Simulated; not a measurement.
## Li2NiO2 (space group P-3m1, No. 164; ferromagnetic; a cell from a computed database, its experimental status unchecked)

Li2NiO2 is taken in the trigonal space group P-3m1 (No. 164), Pearson symbol hP5. Cell: a = b = 3.0945 Å, c = 5.0245 Å, α = β = 90.00°, γ = 120.00°. Li on 2d is surrounded by 3 O at 1.889 Å and 1 O at 2.056 Å (tetrahedral). Ni on 1b is coordinated by 6 O at 2.140 Å (octahedral). O on 2d sees 3 Li at 1.889 Å and 1 Li at 2.056 Å and 3 Ni at 2.140 Å. (Neighbours: up to the widest gap in distance over summed covalent radii, below 1.35, at either atom; cation-cation and far metal-metal contacts left out.)

Computed with an electronic-structure code, PBEsol+U (U_eff on d states: Ni 6.20 eV), PAW, cutoff 420 eV, no SOC. k-mesh 12×12×7 (Γ-centred); smearing 0.05 eV (Fermi–Dirac).

```yaml
volume_per_atom: 8.33 Å³
density: 4.17 g/cm³
band_gap: 3.35 eV, indirect, A → H–A (56 % along)
magnetic_state: ferromagnetic
total_energy: -1466.633 eV/atom (σ→0; compares only within this code and set-up)
```

Other magnetic orders, which the real material may have, were not ruled out. Whether these cells are dynamically stable was not tested. Where the two band edges lie in opposite spin channels, the gap is a spin-flip gap. The U values are a database's picks, fitted on other projectors than the ortho-atomic ones used here.
